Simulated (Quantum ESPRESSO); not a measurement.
## Several settings converged on Te (P3_221, 3 atoms in the cell)

```
Te
1.0
    4.64130     0.00000     0.00000
   -2.32065     4.01948     0.00000
    0.00000     0.00000     5.91454
Te
3
Cartesian
 -0.59346   1.02790   1.97151
  1.72719   2.99158   0.00000
  1.18692   0.00000   3.94303
```

Base method: LDA (PZ), GBRV 1.5 ultrasoft (LDA) pseudopotentials (plane waves; Quantum ESPRESSO 7.5).

Base settings: ecutwfc = 40 Ry; ecutrho = 200 Ry; occupations = fixed; potentials = {Te: te_lda_v1.uspp.F.UPF}; K_POINTS = automatic 3 3 2 0 0 0; nbnd = 13; conv_thr = 1e-09 Ry.

The count of work is k-points × plane waves × bands × iterations; it is no time. Core times come from one kind of shared machine, to one figure; runs under 30 s give none.

**Zone-centre phonons against the cutoff**

In this ladder: ph.x.tr2_ph = 1e-14; ph.x.fildyn = dyn.G; ph.x.epsil = true; dynmat.x.fildyn = dyn.G; dynmat.x.asr = simple. Moved along: ecutrho.

The mesh stays at the base's, so the ladder's end is converged at best in this setting alone. The size of ε∞ here is an artefact of that coarse mesh (3 3 2) and says nothing about tellurium: on the 8 8 6 mesh of the next ladder it is 30.056. Only its change with the cutoff is of use.

Only quantities that move along the ladder and can be compared are tabulated; the gap is left out on so coarse a mesh.

| ecutwfc | mean ε∞ |
|---|---|
| 20 Ry | 303.935 |
| 28 Ry | 303.536 |
| 40 Ry | 303.559 |
| 60 Ry | 303.597 |

Coarsest ecutwfc that holds the mean ε∞ within 0.2 of the last step, with all finer ones: 28 Ry; the step before is off by 0.34.

**Zone-centre phonons against the mesh**

In this ladder: ph.x.tr2_ph = 1e-14; ph.x.fildyn = dyn.G; ph.x.epsil = true; dynmat.x.fildyn = dyn.G; dynmat.x.asr = simple.

Frequencies are those of the unrelaxed cell, without the LO-TO term of polar crystals.

Only quantities that move along the ladder and can be compared are tabulated.

```csv
K_POINTS,highest zone-centre frequency (cm⁻¹),lowest optical frequency (cm⁻¹),mean ε∞,core time / last (rough)
automatic 2 2 2 0 0 0,145.0,51.5,76.917,0.1
automatic 4 4 3 0 0 0,138.7,74.3,34.366,0.2
automatic 6 6 5 0 0 0,138.5,75.7,31.267,0.6
automatic 8 8 6 0 0 0,138.5,76.1,30.056,1
```

Coarsest K_POINTS that holds the lowest optical frequency within 2 cm⁻¹ of the last step, with all finer ones: automatic 4 4 3 0 0 0, at about 0.2 of the last step's time; the step before is off by 25 cm⁻¹.

Coarsest K_POINTS that holds the highest zone-centre frequency within 5 cm⁻¹ of the last step, with all finer ones: automatic 4 4 3 0 0 0, at about 0.2 of the last step's time; the step before is off by 6.5 cm⁻¹.

Coarsest K_POINTS that holds the mean ε∞ within 0.5 : not settled: the last two steps still differ by 1.2 , over half the tolerance, so the ladder does not show it.

The dielectric constant is not shown to be converged to 2 % within this ladder.

**The size of the supercell around a displaced atom**

On Te (P3_221, 3 atoms in the cell), and larger cells.

In this ladder: occupations = smearing; nbnd = default; smearing = fermi-dirac; degauss = 0.0036749 Ry.

Steps: 1 x 1 x 1 supercell, one Te atom moved by 0.02 angstrom along z; 2 x 2 x 1 supercell, one Te atom moved by 0.02 angstrom along z; and so on, with the mesh thinned roughly in proportion. The base mesh's 3 points along an axis cannot be halved exactly, so the k-point sampling changes along with the size, and the small differences between rows may come from either.

Only quantities that move along the ladder and can be compared are tabulated.

```tsv
atoms	largest change of a force by the displacement (eV/Å)	count of work / last
3	0.0995	0.031
12	0.1001	0.47
24	0.0971	1.0
```

Smallest size that holds the largest change of a force by the displacement within 0.002 eV/Å: not settled: the last two steps still differ by 0.0029 eV/Å, over half the tolerance, so the ladder does not show it.

On the base run: the starting cell comes from a database of computed structures (which also holds hypothetical and non-ambient phases and stackings), without a prior relaxation at this level. Its lattice was rescaled by up to half a per cent.
